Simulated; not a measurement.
**Al on the 1x1 (111) surface of fcc Al, one in a 2x2 cell, started at the site 'bridge Al-Al (span 2.9 Å)'**

All values below come from PBE (plane waves to 420 eV, PAW).

Model: 17-atom slab, 7.0 Å thick at the start under the adsorbate (thin: gaps and levels are the slab's own), 6x6x1 mesh, Fermi-Dirac 0.1 eV, dipole correction, 8 atoms held, the rest relaxed; held to the start's symmetry, so lower structures may exist; no spin, no spin-orbit, no U, no dispersion correction. At the end it is bonded to 3 Al. In PBE it is, or lies within 0.03 eV of, the lowest of the starts that converged.

| Property | Result |
|---|---|
| adsorption energy against an atom of fcc Al | 0.82 eV |
| work function of the top face | 4.09 eV |
| change of the work function | 0.060 eV |
| change of the step from the bottom to the top vacuum level, against the clean slab | 0.18 eV |
| energy released by relaxation | 0.22 eV |
| height of the binding atom over the mean of the host atoms within 0.3 Å of the top one | 2.030 Å |
| nearest host atoms of the binding atom | Al at 2.67 Å, Al at 2.67 Å, Al at 2.67 Å |
| largest move of a host atom | 0.10 Å |
| note | in the relaxation the adsorbate left its starting site by 0.8 Å |
| cost | around 4 core-minutes (rough) |

A negative adsorption energy means that the adsorbate is more stable on the surface than in its reference.
